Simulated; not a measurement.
Structures of equal composition on the (110) surface of 3C silicon carbide: Cl on 1 of 2 dangling bonds, none on a one-bond Si at depth 0.0 Å; Cl on 1 of 2 dangling bonds, none on a one-bond C at depth 0.0 Å. The slabs share one bottom face, and each structure is named by its start. These are constructed structures in small cells; real faces may alloy, dewet or reconstruct in larger ones, and not all known structures of the face are among them. Slabs of about 14 Å with all that they carry, Fermi-Dirac smearing of 0.025 eV. Bottom of the slabs: built like the top, H on every dangling bond, free. Relaxed from the named starts with such symmetry as they have, on meshes of like density; energies extrapolated to zero smearing; no spin-orbit coupling, no U. Spin-polarised runs, if any, are marked in brackets, and their order is one that fits the cell; the others ran without spin.

Host crystal: 3C silicon carbide, with a band gap (PBE, scalar-relativistic without spin-orbit coupling).

All values below come from PBE (plane waves to 420 eV, PAW).

Rank these by energy per 1x1 cell (lowest first), as PBE gives it.

Cl on 1 of 2 dangling bonds, none on a one-bond C at depth 0.0 Å (0.000 eV [spin, 1.0 μB a cell]), Cl on 1 of 2 dangling bonds, none on a one-bond Si at depth 0.0 Å (1.377 eV [spin, 1.0 μB a cell], a narrow gap of 0.20 eV by band count)
